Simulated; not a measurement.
A structure of (Pb,Sn)Se alloy cell Pb5Sn3Se8 (rock salt start) off equilibrium:

```yaml
crystal:
  lattice:
    - [-6.15358, 6.15363, 6.15357]
    - [6.15376, -6.15364, 6.15376]
    - [6.15357, 6.15363, -6.15358]
  atoms:
    - { symbol: Sn, position: [0.99999, 0.25000, 0.75001] }
    - { symbol: Pb, position: [0.00003, 0.50013, 0.50164] }
    - { symbol: Pb, position: [0.00004, 0.75075, 0.24924] }
    - { symbol: Pb, position: [0.24837, 0.99987, 0.74997] }
    - { symbol: Sn, position: [0.99998, 0.99945, 0.99944] }
    - { symbol: Sn, position: [0.25000, 0.25000, 0.50000] }
    - { symbol: Pb, position: [0.24994, 0.49923, 0.24925] }
    - { symbol: Pb, position: [0.50076, 0.74925, 0.74996] }
    - { symbol: Sn, position: [0.24887, 0.74946, 0.99941] }
    - { symbol: Pb, position: [0.50075, 0.00077, 0.50006] }
    - { symbol: Pb, position: [0.49924, 0.25000, 0.25076] }
    - { symbol: Sn, position: [0.75057, 0.50055, 0.75002] }
    - { symbol: Pb, position: [0.49923, 0.49996, 0.99919] }
    - { symbol: Sn, position: [0.75059, 0.75054, 0.50113] }
    - { symbol: Pb, position: [0.75081, 0.00004, 0.25077] }
    - { symbol: Pb, position: [0.75087, 0.25000, 0.99913] }
    - { symbol: Se, position: [0.49999, 0.75000, 0.25001] }
    - { symbol: Se, position: [0.49840, 0.99837, 0.00001] }
    - { symbol: Se, position: [0.49978, 0.25142, 0.74835] }
    - { symbol: Se, position: [0.74999, 0.50163, 0.25160] }
    - { symbol: Se, position: [0.50144, 0.50003, 0.50142] }
    - { symbol: Se, position: [0.75144, 0.75000, 0.99856] }
    - { symbol: Se, position: [0.75286, 0.99983, 0.74982] }
    - { symbol: Se, position: [0.00165, 0.24858, 0.25022] }
    - { symbol: Se, position: [0.75142, 0.25142, 0.50289] }
    - { symbol: Se, position: [0.00018, 0.50017, 0.99714] }
    - { symbol: Se, position: [0.99855, 0.75000, 0.75145] }
    - { symbol: Se, position: [0.24858, 0.99997, 0.24856] }
    - { symbol: Se, position: [0.99995, 0.00141, 0.50140] }
    - { symbol: Se, position: [0.24711, 0.24858, 0.99857] }
    - { symbol: Se, position: [0.24860, 0.49859, 0.75005] }
    - { symbol: Se, position: [0.25002, 0.75000, 0.49998] }
```

These are PBE (plane waves to 420 eV, PAW) values and carry that method's errors. Scalar-relativistic, without spin–orbit coupling. Its k-point mesh 3×3×3, Fermi–Dirac width 0.01 eV.

Question: What forces act on the atoms (eV/Å, in the order given), and what is the pressure?

Answer: 
```
atom      Fx      Fy      Fz
----  ------  ------  ------
Sn1   -0.002   0.000   0.002
Pb2   -0.026  -0.029   0.029
Pb3    0.001   0.029  -0.028
Pb4   -0.029   0.029   0.026
Sn5    0.017   0.002  -0.001
Sn6    0.000   0.000   0.000
Pb7    0.030   0.001   0.003
Pb8    0.028  -0.029  -0.001
Sn9    0.001   0.018   0.022
Pb10  -0.003  -0.001  -0.030
Pb11  -0.030   0.000   0.030
Sn12   0.001  -0.002  -0.017
Pb13   0.002   0.029   0.000
Sn14  -0.022  -0.018  -0.001
Pb15   0.000  -0.029  -0.002
Pb16   0.029   0.000  -0.029
Se17   0.000   0.000   0.000
Se18   0.000  -0.002  -0.084
Se19   0.001  -0.085   0.091
Se20   0.084   0.002   0.000
Se21   0.000   0.095  -0.001
Se22  -0.095   0.000   0.095
Se23  -0.088   0.095   0.094
Se24  -0.091   0.085  -0.001
Se25   0.094   0.094   0.002
Se26  -0.094  -0.095   0.088
Se27   0.097   0.000  -0.097
Se28   0.001  -0.095   0.000
Se29   0.095   0.002   0.001
Se30  -0.002  -0.094  -0.094
Se31  -0.001  -0.002  -0.095
Se32   0.001   0.000  -0.001
```

Pressure: 0.24 GPa.
